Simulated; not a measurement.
A periodic model of amorphous Hf10Si10O42 on silicon (001): The frame is taken from a snapshot of dynamics held at 300 K (mean kinetic temperature of the stretch 317 K), run with the CHGNet potential and a short-range wall. O atoms were pushed apart under 1.9 Å during the dynamics, to hinder bonds among them. The film was packed at a set density and make-up, and crystal atoms are held in the hot stages. The stretch lasted under a few ps.

```xyz
102
Lattice="7.7358 0.0000 0.0000 0.0000 7.7358 0.0000 0.0000 0.0000 29.1631" Properties=species:S:1:pos:R:3 pbc="T T T"
Si     0.1168     0.7491    28.7735
Si     7.6744     4.9476     0.5612
Si     3.7827     1.6746     0.3322
Si     3.9044     6.0769     0.5257
Si     1.7575     1.8393     1.4538
Si     1.9151     5.7120     1.6205
Si     5.6574     2.0732     1.7589
Si     5.7974     5.8141     1.6814
Si     1.9339     0.0000     3.0350
Si     1.9339     3.8679     3.0350
Si     5.8018     0.0000     3.0350
Si     5.8018     3.8679     3.0350
Si     0.0000     0.0000     4.4025
Si     0.0000     3.8679     4.4025
Si     3.8679     0.0000     4.4025
Si     3.8679     3.8679     4.4025
Si     0.0000     1.9339     5.7700
Si     0.0000     5.8018     5.7700
Si     3.8679     1.9339     5.7700
Si     3.8679     5.8018     5.7700
Si     1.9339     1.9339     7.1375
Si     1.9339     5.8018     7.1375
Si     5.8018     1.9339     7.1375
Si     5.8018     5.8018     7.1375
Si     1.9339     0.0000     8.5050
Si     1.9339     3.8679     8.5050
Si     5.8018     0.0000     8.5050
Si     5.8018     3.8679     8.5050
Si     0.0000     0.0000     9.8725
Si     0.0000     3.8679     9.8725
Si     3.8679     0.0000     9.8725
Si     3.8679     3.8679     9.8725
Si     0.0433     1.9276    11.0687
Si     7.4702     5.7604    11.2836
Si     3.7110     1.9386    11.1089
Si     3.4901     5.7102    11.2226
Si     1.9104     1.1679    12.4163
Si     1.6005     5.8025    12.7407
Si     5.7604     2.3997    12.1143
Si     5.4172     5.9302    12.3956
Hf     6.4188     0.4837    19.6648
Hf     3.7245     3.8995    23.7116
Hf     6.8250     6.3523    27.1254
Hf     2.9492     7.0261    27.1149
Hf     1.5934     3.2874    15.1659
Hf     0.1191     4.4040    24.0019
Hf     6.6883     1.8128    16.8490
Hf     4.2452     6.5154    17.7864
Hf     5.4822     3.9716    15.2062
Hf     3.5690     5.9888    21.2886
Si     4.2825     3.7675    27.1628
Si     7.3212     7.3005    23.8600
Si     6.2963     0.8320    13.7284
Si     3.7544     3.4123    17.7611
Si     5.9017     3.2477    21.6702
Si     1.7224     1.1783    17.9597
Si     7.5202     3.4996    26.9891
Si     2.3669     0.7202    23.4366
Si     0.2358     5.5823    21.0565
Si     4.6722     7.0593    24.4857
O      5.0628     5.5273    16.2459
O      5.7023     0.2346    17.6820
O      7.2421     4.0829    21.1804
O      1.0401     7.3880    27.6196
O      7.4405     6.1218    22.5703
O      3.3979     3.5221    16.1910
O      5.9072     0.2997    23.9551
O      3.6688     4.7557    18.6479
O      2.8553     2.2157    23.2946
O      1.1176     1.7106    16.5254
O      0.7634     0.5484    23.9395
O      2.8067     2.2414    18.4880
O      7.2504     3.5593    15.8314
O      5.6455     7.0939    13.6405
O      3.7198     5.1795    27.8377
O      6.4605     7.5435    28.5125
O      4.9079     6.7354    26.1020
O      3.8822     2.4015    27.9353
O      2.4597     7.4923    17.7009
O      4.5716     7.0618    19.9750
O      0.5812     3.3954    25.6015
O      0.2347     4.8359    27.9427
O      7.4029     2.0718    27.7954
O      0.3470     1.3877    18.8867
O      5.7687     1.4946    15.1396
O      4.4334     4.0733    21.5446
O      5.3458     2.9153    17.8318
O      4.5379     5.8511    23.4548
O      1.7301     5.2337    20.7085
O      2.5399     7.5610    22.1052
O      5.9881     4.1912    26.9575
O      3.7677     3.7733    25.6609
O      1.7449     4.8442    14.1564
O      3.8122     7.7037    28.9474
O      3.1576     0.0123    24.8075
O      7.5682     6.2009    25.1608
O      6.0038     3.4925    23.3686
O      7.2925     6.4722    19.9463
O      1.9265     4.7388    23.5757
O      1.9632     1.8443    13.8436
O      5.8248     1.7553    21.1804
O      5.5132     4.5097    13.3516
```

The numbers are results of PBE, scalar-relativistic without spin-orbit coupling (plane waves to 420 eV, PAW), not measurements. Sampling: a 2×2×1 Γ-centred mesh; Fermi-Dirac width 0.05 eV; no spin polarisation.

### Question
What static pressure (without the ions' kinetic part) does the frame have on this sampling and cutoff?

### Answer
1.54 GPa

### Question
What forces act on the atoms?

### Answer

```csv
atom,Fx,Fy,Fz
Si1,0.33,1.09,0.59
Si2,0.55,-1.42,1.61
Si3,0.60,-0.04,0.53
Si4,-0.60,0.09,0.33
Si5,-0.59,0.21,0.49
Si6,-0.41,0.77,0.28
Si7,0.12,-1.95,-1.29
Si8,0.82,-0.43,0.17
Si9,0.12,-0.19,-0.81
Si10,0.26,-0.97,-0.48
Si11,-0.21,1.02,-0.17
Si12,-0.54,1.04,0.77
Si13,-0.01,-0.09,-0.01
Si14,0.04,0.09,-0.14
Si15,0.02,-0.18,0.04
Si16,0.05,0.09,0.21
Si17,0.05,-0.02,-0.01
Si18,0.04,0.00,0.06
Si19,0.01,0.04,-0.07
Si20,-0.20,-0.06,0.03
Si21,-0.09,-0.04,0.05
Si22,0.06,0.04,-0.08
Si23,-0.13,-0.02,0.00
Si24,-0.05,0.11,-0.04
Si25,0.01,-0.20,-0.22
Si26,0.01,0.38,-0.29
Si27,0.12,-0.37,-0.03
Si28,0.11,0.00,0.03
Si29,0.03,-0.88,-0.46
Si30,0.27,0.47,-0.55
Si31,-0.51,-0.62,-0.42
Si32,-0.42,-0.04,-0.68
Si33,0.14,-0.32,0.99
Si34,0.37,0.27,-0.50
Si35,0.28,-0.67,0.44
Si36,-0.33,0.98,-0.02
Si37,-0.91,-1.54,-2.23
Si38,0.52,1.62,-0.71
Si39,0.13,-0.47,0.21
Si40,0.97,-0.15,1.41
Hf41,-1.27,-0.33,0.45
Hf42,0.62,-0.09,0.30
Hf43,-0.34,-0.50,-0.53
Hf44,-0.24,0.60,-1.22
Hf45,-0.42,-2.91,-0.06
Hf46,-1.34,-0.54,-0.51
Hf47,1.14,-0.62,0.14
Hf48,-0.48,0.58,0.14
Hf49,-2.05,0.33,-1.04
Hf50,-1.32,-0.36,-0.56
Si51,1.02,0.74,0.29
Si52,0.24,-2.93,-0.30
Si53,1.40,0.31,-1.73
Si54,0.90,-1.63,2.51
Si55,-0.33,2.28,1.61
Si56,0.02,-0.07,-0.38
Si57,-0.59,-2.04,2.79
Si58,-1.15,-1.07,0.40
Si59,-0.72,-1.63,-0.08
Si60,-0.51,0.58,2.21
O61,-0.37,1.13,0.93
O62,0.22,-0.77,1.20
O63,-0.35,-0.40,-0.25
O64,-0.41,0.66,-0.35
O65,0.09,1.67,1.57
O66,-0.58,-0.26,-1.39
O67,-1.29,0.19,0.04
O68,-0.06,0.86,-0.26
O69,-0.26,-0.96,-0.20
O70,-0.67,-0.32,0.34
O71,2.61,2.45,-0.64
O72,1.05,1.26,-0.08
O73,2.40,0.57,-0.24
O74,-1.32,-1.52,-0.80
O75,-0.02,0.66,1.66
O76,-0.05,1.53,0.85
O77,0.82,0.07,-0.64
O78,0.30,0.29,0.14
O79,0.47,-0.58,0.25
O80,0.00,-0.48,-0.65
O81,-0.40,-0.18,0.73
O82,1.47,-0.55,-0.59
O83,0.63,1.20,-1.16
O84,-0.29,-0.78,-0.31
O85,-0.74,0.81,2.13
O86,0.14,0.18,-0.32
O87,-0.44,0.39,-0.14
O88,-0.39,0.36,-1.08
O89,2.32,0.88,0.51
O90,0.77,-0.26,0.38
O91,-1.54,-0.76,-0.66
O92,-0.06,-0.43,-0.52
O93,-0.09,2.22,-1.86
O94,-0.43,-1.31,-0.58
O95,0.05,0.46,-0.96
O96,-0.58,0.20,-1.98
O97,0.47,-0.66,-0.24
O98,-0.41,1.26,-0.55
O99,1.04,0.34,-0.67
O100,-0.03,2.60,3.51
O101,0.61,-1.26,-1.10
O102,-0.29,0.85,0.49
```
(forces in eV/Å)
